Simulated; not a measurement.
A run: TaAs with a change (x(Nb) = 0.5, 8 atoms, Pmm2); r2SCAN (plane waves to 500 eV, PAW, no SOC), earlier PAW set.

Input:

Input:
```yaml
crystal:
  lattice:
    - [3.4486570609, 0, 0]
    - [0, 3.4488610641, 0]
    - [0, 0, 11.743782622]
  atoms:
    - { symbol: Nb, position: [0, 0, 0.0005835615] }
    - { symbol: Ta, position: [0.5, 0.5, 0.5009686865] }
    - { symbol: Ta, position: [0.5, 0, 0.749970211] }
    - { symbol: Nb, position: [0, 0.5, 0.2516036835] }
    - { symbol: As, position: [0, 0, 0.5830177689] }
    - { symbol: As, position: [0.5, 0.5, 0.0833868123] }
    - { symbol: As, position: [0, 0.5, 0.8325857577] }
    - { symbol: As, position: [0.5, 0, 0.3338835186] }
basis: { ecutwfc: 500, ecutrho_ratio: 4, xc_grid: 4, fft_grid_basis: typed }
kpoints: { mp_grid: { grid: [14, 14, 4] } }
hamiltonian:
  xc: r2scan
  dispersion: none
  pseudopotentials: { paw: { folder: ./paw }, kind: paw }
scf: { occupations: { method: fermi_dirac, width: 0.05 }, convergence: { dr2_threshold: 0.0000000008 } }
output: { forces: true, stress: true }
checkpoint: { write: state.ck, write_every: 1000 }
```

Output (explanatory and most iteration lines left out):

```
Pseudopotential: Nb, paw, valence charge 13
Pseudopotential: Ta, paw, valence charge 13
Pseudopotential: As, paw, valence charge 15
Crystal: 8 atoms, lattice volume = 139.680 Å³
Basis set: ecut = 500 eV, 3555 PW (Γ), exchange–correlation on 108×108×360 points (64 copies of the dense FFT grid, shifted against one another)
Bands: 64, of which v1, the nominal top of the filled ones, is band 56 counted from 1 (55 counted from 0)
Symmetry: 4 space group operations
Space group: Pmm2 (ITA 25), of the structure as read, at distance tolerance 5.2e-5 Å
k-points: 192 of 784 (time reversal used)
Functional: x = r2scan, c = r2scan; τ floored in thin density (d = 2e-4 eV/Å³)
SCF iter   1: F=—  HF=-48483.375755 eV  |F-HF|=—  |Δ(HF+E_count)|=         —  Δρ=6.61e-2  dr2=3.13e1  dr2_τ=4.59e-1  ethr=3.10e-3  ⟨swp⟩=6.2  Hψ=46740  notcnv=0  defer=1
SCF iter   2: F=—  HF=-48481.781405 eV  |F-HF|=—  |Δ(HF+E_count)|=    1.59e0  Δρ=2.94e-2  dr2=3.04e0  dr2_τ=3.23e-1  ethr=3.10e-3  ⟨swp⟩=3.0  Hψ=21408  notcnv=0  defer=221
SCF 1 converged in 14 iterations: F = -48481.755277 eV  dr2 = 5.72e-10
SCF converged after 14 iterations
Free energy (F): -48481.755277 eV
Internal energy: -48481.748135 eV  (E = F + TS)
E sigma→0 (E₀):  -48481.751706 eV
Entropy (-TS):   -0.007143 eV (-0.893 meV/atom)
Fermi energy:    16.209207 eV
--- Forces (eV/Å), atoms counted from 1 ---
  atom   1  Nb     0.00000000     0.00000000    -0.00433366
  atom   2  Ta     0.00000000     0.00000000    -0.00213702
  atom   3  Ta     0.00000000     0.00000000    -0.00378972
  atom   4  Nb     0.00000000     0.00000000    -0.00291963
  atom   5  As     0.00000000     0.00000000     0.00329088
  atom   6  As     0.00000000     0.00000000     0.00336708
  atom   7  As     0.00000000     0.00000000     0.00416639
  atom   8  As     0.00000000     0.00000000     0.00236118
--- Stress (GPa, compression-positive) ---
        0.003636       0.000000       0.000000
        0.000000       0.003889       0.000000
        0.000000       0.000000      -0.014462
  P = ⅓ Tr σ = -0.0023 GPa (-0.023 kbar)
```

Each cell is one ordered arrangement of few atoms, which overstates ordering effects compared with a random alloy. With Ta present, leaving out spin-orbit coupling can change the band edges. No phonon test of stability was made. The final runs are not spin-polarised. The cell was made from TaAs by this change: x(Nb) = 0.5, 8 atoms, Pmm2.
